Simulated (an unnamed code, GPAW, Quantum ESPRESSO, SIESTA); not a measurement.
# PNO (I2_12_12_1, 6 atoms in the cell) computed with different codes at matched settings

Self-consistent single point.

```
PNO
1.0
   -2.22378     2.38856     3.50218
    2.22378    -2.38856     3.50218
    2.22378     2.38856    -3.50218
P N O
2 2 2
Cartesian
  2.22378   1.19428   2.52739
  0.00000   1.19428   4.47698
  0.63173   0.00000   5.25328
  1.59205   0.00000   1.75109
  1.11189   1.78130   3.50218
  1.11189   2.99583   0.00000
```

Shared settings, as the unnamed code writes them: kpoints.mp_grid.grid = 7 7 7; scf.occupations.method = fixed. Potentials and cutoffs stand in the table.

```tsv
code	model	pressure (GPa)	largest force (eV/Å)	gap on the mesh (eV)	cutoff
Quantum ESPRESSO	LDA (PZ), GBRV 1.5 ultrasoft (LDA) pseudopotentials	0.68	0.144	5.114	40 Ry
unnamed code	LDA (PW92), PAW files made with PBE	-0.52	0.076	5.120	default
GPAW	LDA (Perdew-Wang 92), GPAW PAW datasets LDA (gpaw-data 1.0.1)	–	0.320	5.105	950 eV
SIESTA	LDA PW92, numerical atomic orbitals DZP, PseudoDojo LDA standard norm-conserving potentials (rewritten from UPF to PSML)	2.44	0.525	4.969	grid 350 Ry
```

Size of the force on each atom (eV/Å): Sizes of forces hide their directions.

```tsv
code	P1	P2	N3	N4	O5	O6
Quantum ESPRESSO	0.076	0.076	0.081	0.081	0.144	0.144
unnamed code	0.076	0.076	0.036	0.036	0.071	0.071
GPAW	0.055	0.055	0.235	0.235	0.320	0.320
SIESTA	0.118	0.118	0.525	0.525	0.506	0.506
```

A dash marks a value that a program does not give, or that is left out as unsure.

Gaps are read on the mesh.

The spread over the programs that give each value: pressure within 2.96 GPa; largest force within 0.449 eV/Å; gap on the mesh within 0.151 eV.

SIESTA uses small atom-centred bases, whose incompleteness enters pressures, forces and empty levels differently from a plane-wave cutoff. The unnamed code's pressure is given at a fixed set of plane waves, as the other plane-wave codes print theirs; with its correction for the finite basis it is -0.05 GPa (the shift of 0.48 GPa shows how far the cutoff is from converged). The pressure of GPAW is left out: its cutoff lies under the one at which its stress was checked. The same LDA comes in different parametrisations, which differ slightly. In the pressure, SIESTA (by 2.36) lies more than 1 GPa from the median of the plane-wave programs. In the gap, SIESTA (by 0.145) lies more than 0.12 eV from the median of the plane-wave programs.

On the base mesh (5 5 5) the same programs gave: the unnamed code pressure -0.53 GPa, gap on the mesh 5.142 eV; Quantum ESPRESSO pressure 0.68 GPa, gap on the mesh 5.135 eV; GPAW gap on the mesh 5.127 eV; SIESTA pressure 2.44 GPa, gap on the mesh 4.991 eV.

The starting cell comes from a database of computed structures (which also holds hypothetical and non-ambient phases and stackings), without a prior relaxation at this level.

Left out of this page: CP2K (on another mesh).

Keys are those of the unnamed code.
